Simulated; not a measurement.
A structure of W 2H with hex-E stacking, 11 layers (in a parent form that need not be the stable one) off equilibrium:

```yaml
crystal:
  lattice:
    - [2.77819, 0.00000, 0.00000]
    - [-1.38910, 2.40599, 0.00000]
    - [0.00000, 0.00000, 27.19121]
  atoms:
    - { symbol: W, position: [0.00000, 0.00000, 0.00000] }
    - { symbol: W, position: [0.33333, 0.66667, 0.09091] }
    - { symbol: W, position: [0.00000, 0.00000, 0.18182] }
    - { symbol: W, position: [0.33333, 0.66667, 0.27273] }
    - { symbol: W, position: [0.00000, 0.00000, 0.36364] }
    - { symbol: W, position: [0.33333, 0.66667, 0.45455] }
    - { symbol: W, position: [0.00000, 0.00000, 0.54545] }
    - { symbol: W, position: [0.33333, 0.66667, 0.63636] }
    - { symbol: W, position: [0.00000, 0.00000, 0.72727] }
    - { symbol: W, position: [0.33333, 0.66667, 0.81818] }
    - { symbol: W, position: [0.66667, 0.33333, 0.90909] }
```

Level of theory: PBE (plane waves to 420 eV, PAW). Spin–orbit coupling is left out. Its k-point mesh 27×27×4, Fermi–Dirac width 0.1 eV.

Q: What forces act on the atoms (eV/Å, in the order given), and what is the pressure?

A: 
| atom | Fx | Fy | Fz |
|---|---|---|---|
| W1 | 0.000 | 0.000 | -0.090 |
| W2 | 0.000 | 0.000 | -0.099 |
| W3 | 0.000 | 0.000 | 0.019 |
| W4 | 0.000 | 0.000 | -0.007 |
| W5 | 0.000 | 0.000 | -0.015 |
| W6 | 0.000 | 0.000 | 0.015 |
| W7 | 0.000 | 0.000 | 0.007 |
| W8 | 0.000 | 0.000 | -0.019 |
| W9 | 0.000 | 0.000 | 0.099 |
| W10 | 0.000 | 0.000 | 0.090 |
| W11 | 0.000 | 0.000 | 0.000 |

Pressure: 0.02 GPa.
